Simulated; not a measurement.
The reference is GaCuSe₂ in the chalcopyrite structure (space group I-42d, No. 122; a = 5.672 Å, c = 11.263 Å).

(Cell as relaxed with PBE.)

Levels (PAW, earlier PAW set): PBE (420 eV, without spin-orbit coupling); r2SCAN (500 eV, no spin-orbit coupling).

Each level relaxes its own structure.

| base | PBE | r2SCAN |
|---|---|---|
| volume per atom | 22.65 Å³ | 21.81 Å³ |
| lattice parameter a | 5.672 Å | 5.608 Å |
| band gap | zero | 0.57 eV |

It is then changed as follows: every lattice vector is shortened by 4.67 %; the atoms relax in the strained cell.

```tsv
quantity	PBE	r2SCAN
band gap	0.62 eV	1.29 eV
valence-band top at Γ (three highest levels, from the VBM)	0.00, -0.10, -0.10 eV	0.00, -0.11, -0.11 eV
pressure (mean of the normal stresses, compression positive)	12.2 GPa	14.1 GPa
hole mass	0.076 mₑ along c, 0.52 mₑ across (at Γ)	0.14 mₑ along c, 0.49 mₑ across (at Γ)
energy relative to the base (free energy F)	+100 meV/atom	+112 meV/atom
```

PBE's band gap lies 0.67 eV below r2SCAN's; PBE's pressure lies 1.9 GPa below r2SCAN's; PBE's energy relative to the base lies 11 meV/atom below r2SCAN's. Neither level is exact; r2SCAN is the comparison here, not a measurement.

Effective masses come from finite differences of ±0.01 Å⁻¹. Whether these cells are dynamically stable was not tested. The final runs are not spin-polarised. The zero or small gap of GaCuSe2 can change with the level of theory.
